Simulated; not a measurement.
Starting structure for the (221) (indexed on the two-atom tetragonal cell) surface of TiAl in its 1x1 cell (cut with top plane Al, bottom plane Ti), outermost plane spacing 0.49 Å in the ideal cut.

```
CELL_PARAMETERS angstrom
      3.99585     0.00000     0.00000
      1.99793     8.37612     0.00000
      0.00000     0.00000    26.50000
ATOMIC_POSITIONS crystal
  Ti 0.61789 0.76422 0.30780
  Al 0.23578 0.52845 0.32611
  Ti 0.85366 0.29267 0.34441
  Al 0.47155 0.05689 0.36272
  Ti 0.08944 0.82112 0.38102
  Al 0.70733 0.58534 0.39933
  Ti 0.32522 0.34957 0.41763
  Al 0.94311 0.11379 0.43593
  Ti 0.56099 0.87801 0.45424
  Al 0.17888 0.64224 0.47254
  Ti 0.79677 0.40646 0.49085
  Al 0.41466 0.17068 0.50915
  Ti 0.03255 0.93491 0.52746
  Al 0.65043 0.69913 0.54576
  Ti 0.26832 0.46336 0.56407
  Al 0.88621 0.22758 0.58237
  Ti 0.50410 0.99180 0.60067
  Al 0.12199 0.75603 0.61898
  Ti 0.73987 0.52025 0.63728
  Al 0.35776 0.28447 0.65559
  Ti 0.97565 0.04870 0.67389
  Al 0.59354 0.81292 0.69220
```

The numbers are results of PBE (plane waves to 420 eV, PAW), not measurements.

Model: 22-atom slab, Al11Ti11, 10.2 Å thick at the start (thin: gaps and levels are the slab's own), 10x5x1 mesh, Fermi-Dirac 0.1 eV, dipole correction, all atoms relaxed; no symmetry held; no spin, no spin-orbit, no U.

Task: Which atoms move most when this structure relaxes, how far, and what energy is gained?

Result: the energy falls by 0.17 eV. Moves over a fifth of the largest (Å, atoms counted from 1):

```json
[
 {"atom": "Ti1", "Δx": "0.00", "Δy": "-0.03", "Δz": "0.15"},
 {"atom": "Al22", "Δx": "-0.01", "Δy": "0.05", "Δz": "-0.11"},
 {"atom": "Ti21", "Δx": "0.00", "Δy": "0.03", "Δz": "-0.09"},
 {"atom": "Al18", "Δx": "0.00", "Δy": "-0.04", "Δz": "0.06"},
 {"atom": "Al20", "Δx": "0.00", "Δy": "-0.02", "Δz": "-0.06"},
 {"atom": "Ti19", "Δx": "0.00", "Δy": "-0.04", "Δz": "0.03"},
 {"atom": "Al2", "Δx": "0.00", "Δy": "0.03", "Δz": "0.02"},
 {"atom": "Al4", "Δx": "0.00", "Δy": "0.02", "Δz": "-0.03"},
 {"atom": "Ti15", "Δx": "0.00", "Δy": "0.04", "Δz": "-0.01"},
 {"atom": "Ti17", "Δx": "0.00", "Δy": "-0.04", "Δz": "-0.02"},
 {"atom": "Ti3", "Δx": "0.00", "Δy": "0.01", "Δz": "0.03"},
 {"atom": "Ti5", "Δx": "0.00", "Δy": "0.03", "Δz": "0.02"},
 {"atom": "Ti9", "Δx": "0.00", "Δy": "-0.02", "Δz": "0.03"}
]
```

Path of the relaxation:

| step | E − E_final (eV) | largest force component (eV/Å) |
|---|---|---|
| 1 | 0.167 | 0.860 |
| 2 | 0.032 | 0.502 |
| 3 | 0.001 | 0.052 |
| 5 | 0.000 | 0.014 |
